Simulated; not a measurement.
# How the formation enthalpy of SiGe (model structure, started from the trigonal cinnabar type but relaxed to, or very nearly to, the higher symmetry P6₂22, No. 180, 6 atoms in the cell) moves with the method

No measured value is used here.

```tsv
level (code)	value (eV/atom)
PBE	?
PBEsol	0.179
PBE-D3(BJ)	0.190
```

Q: What belongs in the gaps?

A: 
- PBE, value (eV/atom): 0.226

Each level is taken at its own relaxed cell. The program's density-functional and Hartree–Fock values are scalar-relativistic unless marked +SOC, with PAW data made under PBE.

A model structure was made by putting elements into a prototype or built by hand; it is no filed structure, need not be a known phase, and can be a saddle point held by its symmetry.
